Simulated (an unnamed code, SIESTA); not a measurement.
# Code comparison for CsGeBr3 (P1, 5 atoms in the cell)

Self-consistent single point.

```
CsGeBr3
1.0
    5.53333     0.00000     0.00000
    0.00000     5.53333     0.00000
    0.00000     0.00000     5.53333
Cs Ge Br
1 1 3
Cartesian
  0.00979   0.01852  -0.00627
  2.78745   2.65653   2.82679
  2.83892   2.88555  -0.01135
  0.02491   2.82372   2.72220
  2.63892  -0.08432   2.76863
```

Shared settings, as the unnamed code writes them: kpoints.mp_grid.grid = 3 3 3; magnetization.spin_orbit = true; scf.occupations.method = fermi_dirac; scf.occupations.width = 0.01 eV. Potentials and cutoffs stand in the table.

```tsv
code	model	pressure (GPa)	largest force (eV/Å)	gap on the mesh (eV)	cutoff
SIESTA	GGA PBEsol with spin-orbit coupling, numerical atomic orbitals DZP, PseudoDojo PBEsol fully relativistic norm-conserving potentials (rewritten from UPF to PSML)	–	0.283	3.091	grid 300 Ry
unnamed code	PBEsol with spin-orbit coupling, PAW files made with PBE	-1.22	0.295	3.079	420 eV
```

Size of the force on each atom (eV/Å): Sizes of forces hide their directions.

| code | Cs1 | Ge2 | Br3 | Br4 | Br5 |
|---|---|---|---|---|---|
| SIESTA | 0.053 | 0.097 | 0.213 | 0.172 | 0.283 |
| unnamed code | 0.010 | 0.151 | 0.238 | 0.194 | 0.295 |

A dash marks a value that a program does not give, or that is left out as unsure.

Gaps are read on the mesh. This Γ-centred 3 × 3 × 3 mesh misses the zone corner R, where near-cubic halide perovskites like this one have their band edges, so the true gap at this level is far smaller than the values in the table. They compare the codes only on the same k-points.

The spread over the programs that give each value: largest force within 0.012 eV/Å; gap on the mesh within 0.012 eV.

SIESTA uses small atom-centred bases, whose incompleteness enters pressures, forces and empty levels differently from a plane-wave cutoff.

The starting cell comes from a database of computed structures (which also holds hypothetical and non-ambient phases and stackings), without a prior relaxation at this level. Its atoms were displaced at random from the sites of space group no. 221.

Keys are those of the unnamed code.
